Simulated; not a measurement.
Terminations of the (111) surface of fcc Ag, measured from the surface 'clean 1x1'. Atoms come from or go to: Ag: fcc Ag, Ga: alpha gallium, Ge: germanium, Pb: fcc Pb, Sc: hcp Sc, Si: silicon, W: bcc W. ΔE is the energy of forming the row's surface from that one (negative: more stable at these reservoirs); the vacuum level's shift is aligned on the shared bottom. No zero-point or thermal terms. These are constructed structures in small cells; real faces may alloy, dewet or reconstruct in larger ones, and not all known structures of the face are among them. Slabs of about 12 Å, Fermi-Dirac smearing of 0.1 eV. Bottom of the slabs: a bare face, its two planes held. Relaxed from the named starts with such symmetry as they have, on meshes of like density; energies extrapolated to zero smearing; spin only where a row says so; no spin-orbit coupling, no U. Brackets mark spin-polarised runs, whose order is one that fits the cell. A dash marks a value that is undefined for that row (no clear gap, or no work function of a gapped slab) or was not read reliably on its mesh.

Computed with PBE (plane waves to 420 eV, PAW).

```
surface                                                                               atoms added per 1x1  ΔE per 1x1 (eV)  shift of the vacuum level (eV)  work function (eV)
-----------------------------------------------------------------------------------  --------------------  ---------------  ------------------------------  ------------------
(√3x√3)R30° layer of Si, one a cell, on the site that continues the host's stacking             +0.333 Si       (withheld)                            0.26                4.70
a layer of W in place of the second plane                                                     -1 Ag, +1 W             1.64                           -0.25                4.18
a layer of Ge in place of the third plane                                                    -1 Ag, +1 Ge             0.35                            0.10                4.54
a pseudomorphic layer of Ga in the other hollow                                                     +1 Ga       (withheld)                           -0.15                4.28
(√3x√3)R30° surface alloy, Pb on one Ag site of the top plane                        -0.333 Ag, +0.333 Pb       (withheld)                           -0.43                3.99
a pseudomorphic layer of Sc in the host's stacking                                                  +1 Sc             0.45                           -0.61                3.80
```

Q: Complete the blanks.

A: 
- (√3x√3)R30° layer of Si, one a cell, on the site that continues the host's stacking, ΔE per 1x1 (eV): 0.43
- a pseudomorphic layer of Ga in the other hollow, ΔE per 1x1 (eV): -0.15
- (√3x√3)R30° surface alloy, Pb on one Ag site of the top plane, ΔE per 1x1 (eV): -0.12
